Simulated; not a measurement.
zinc blende ZnSe, (001) cell, strained to Ge -2.0% (held in plane at the lattice of Ge strained by -2 %): strain -1.42 and -1.42 % in plane, +1.59 % along the normal after relaxing.

```xyz
4
Lattice="3.9961 0.0000 0.0000 0.0000 3.9961 0.0000 0.0000 0.0000 5.8239" Properties=species:S:1:pos:R:3 pbc="T T T"
Zn     0.0000     0.0000     0.0000
Se     1.9980     0.0000     1.4560
Zn     1.9980     1.9980     2.9120
Se     0.0000     1.9980     4.3679
```

Values marked by level come from PBE (plane waves to 420 eV, PAW); r2SCAN (plane waves to 500 eV, PAW); PBE with spin-orbit coupling (plane waves to 420 eV, PAW); HSE06 (plane waves to 420 eV, PAW); HSE06 with spin-orbit coupling (plane waves to 420 eV, PAW). Geometries and values that name no level are of the first. Values not marked SOC have no spin–orbit coupling; PBE gaps are too small against experiment. Its k-point mesh 8×8×6, Fermi–Dirac width 0.01 eV. HSE06 ran on meshes of its own (5×5×4, 4×4×3); its edges and gaps are taken over the mesh and over extra points off it, mostly where PBE has its edges.

All levels ran on one geometry.

| level | mesh | gap (eV) | valence edge over the mean potential (eV) | conduction edge (eV) |
|---|---|---|---|---|
| PBE | 8×8×6 | 1.16 | 1.51 | 2.67 |
| r2SCAN | 8×8×6 | 1.73 | 1.20 | 2.93 |
| HSE06 | 5×5×4 | ___ | ___ | ___ |
| PBE+SOC | 8×8×6 | 1.04 | 1.64 | 2.68 |
| HSE06+SOC | 4×4×3 | ___ | ___ | ___ |

Some entries are withheld; supply them.


- HSE06, gap (eV): 2.27
- HSE06, valence edge over the mean potential (eV): 0.88
- HSE06, conduction edge (eV): 3.15
- HSE06+SOC, gap (eV): 2.14
- HSE06+SOC, valence edge over the mean potential (eV): 1.02
- HSE06+SOC, conduction edge (eV): 3.16
